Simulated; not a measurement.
**CdSe: response to strain**

Start from CdSe in the zinc blende structure (space group F-43m, No. 216; a = 6.196 Å). Axes: x, y, z lie along the cube axes.

Strains are applied to the cell and any free atomic positions relax.

Calculations: unnamed code, PBE, PAW, cutoff 420 eV, no spin-orbit coupling.

Notes on the quantities. energy relative to the base: free energy F.

| variant | shortest interatomic distance | energy relative to the base | band gap | largest internal atomic displacement |
|---|---|---|---|---|
| base | 2.683 Å | 0 meV/atom | 0.49 eV | – |
| tensor shear ε_xy = +2.00 % | 2.676 Å | +3.2 meV/atom | 0.41 eV | 0.024 Å |
| tensor shear ε_xy = +1.14 % | 2.679 Å | +1.0 meV/atom | 0.45 eV | 0.014 Å |
| tensor shear ε_xy = +0.86 % | 2.681 Å | +0.6 meV/atom | 0.46 eV | 0.011 Å |
| tensor shear ε_xy = +1.43 % | 2.678 Å | +1.7 meV/atom | 0.43 eV | 0.017 Å |
| tensor shear ε_xy = +1.71 % | 2.677 Å | +2.4 meV/atom | 0.42 eV | 0.021 Å |
| tensor shear ε_xy = +0.57 % | 2.681 Å | +0.3 meV/atom | 0.47 eV | – |

Stability against distortions was not tested.
